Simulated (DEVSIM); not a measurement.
System: TiN/La2O3/p-InP capacitor, at 300 K.

Layer 1 from the left is La2O3, thickness (nm) 2.30. Layer 2 from the left is InP, thickness (nm) 810, Na (cm⁻³) 6e17.

Metal gate on the left, work function 4.7 eV. Fixed charge at the semiconductor interface 0 cm⁻² (in units of +e); interface traps 1.5e10 cm⁻² eV⁻¹, uniform in energy, neutral level at 0.7 of the gap above the valence band.

This is a model device: material constants are rounded textbook-type values typed into the input, and sizes, dopings and lifetimes were drawn at random. Values at 300 K.

La2O3: gap (eV) 5.8, affinity (eV) 1.8, permittivity 27. InP: gap (eV) 1.344, affinity (eV) 4.38, permittivity 12.5, Nc (cm⁻³) 5.7e17, Nv (cm⁻³) 1.1e19.

DEVSIM, 1D Poisson equation in equilibrium, Boltzmann statistics, complete ionisation; no quantum confinement or tunnelling. Metal contacts follow the ideal Schottky-Mott rule: no Fermi-level pinning, no interface dipoles.

Q: What does the simulation give for the minimum of the low-frequency capacitance?

A: minimum of the low-frequency capacitance 0.220 μF/cm².
